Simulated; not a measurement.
For HgTe (P3₁21, No. 152, 6 atoms in the cell; start mp-358; a measured phase of this formula has another space group), PBE (plane waves, PAW) gives:

```
Property                  Result
------------------  ------------
lattice constant a       4.745 Å
c axis length           10.403 Å
cohesive energy     1.41 eV/atom
```

Q: What does r²SCAN (plane waves, PAW) give for the same quantities?

A: 
- lattice constant a: 4.679 Å (shrinks by 1.4 %)
- lattice parameter c: 10.386 Å (decreases by 0.2 %)
- cohesive energy: 1.53 eV/atom (increases by 0.12 eV/atom)

Changes are worked out from the printed values.

Unless a cell is named, each level is at its own relaxed cell (PBE 33.80, r²SCAN 32.81 Å³/atom).

Levels without +SOC leave out spin–orbit coupling, which shifts energies and cells of such heavy elements.

Caveats: the relaxation could not lower the start's symmetry, so the cell can be a saddle point above a distorted one (PBE, r²SCAN). The program's density-functional and Hartree–Fock values are scalar-relativistic unless marked +SOC, with PAW data made under PBE.

A start named mp-… is a Materials Project structure, which need not be a measured phase.
